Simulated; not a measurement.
**ZrO2: response to strain and stress**

The parent structure is ZrO$_{2}$ (space group P4_2/nmc, No. 137).

```
ZrO2
1.0
    3.62082     0.00000     0.00000
    0.00000     3.62082     0.00000
    0.00000     0.00000     5.28425
Zr O
2 4
Direct
  0.00000   0.00000   0.00000
  0.50000   0.50000   0.50000
  0.00000   0.50000   0.19251
  0.00000   0.50000   0.69251
  0.50000   0.00000   0.30749
  0.50000   0.00000   0.80749
```

Cartesian axes are those of the cell as printed.

Strains are applied to the cell and any free atomic positions relax; under biaxial strain the out-of-plane vector relaxes too; under stress the whole cell relaxes.

Method: PBE, PAW, cutoff 420 eV, no spin-orbit coupling, earlier PAW set.

Candidates:
(a) uniaxial stress, 5 GPa tension along z
(b) uniaxial strain ε_yy = +2.10 %
(c) biaxial strain +3.89 %, plane normal [001], relaxed out of plane

For the base:

| Property | Result |
|---|---|
| Band gap | 4.04 eV |

Q: Order them by band gap, lowest first.

A: (c) biaxial strain +3.89 %, plane normal [001], relaxed out of plane (3.31 eV), (b) uniaxial strain ε_yy = +2.10 % (3.87 eV), (a) uniaxial stress, 5 GPa tension along z (4.14 eV)

Stability under load was not tested beyond the relaxation. This is not the structure that ZrO2 has at room temperature and ambient pressure.
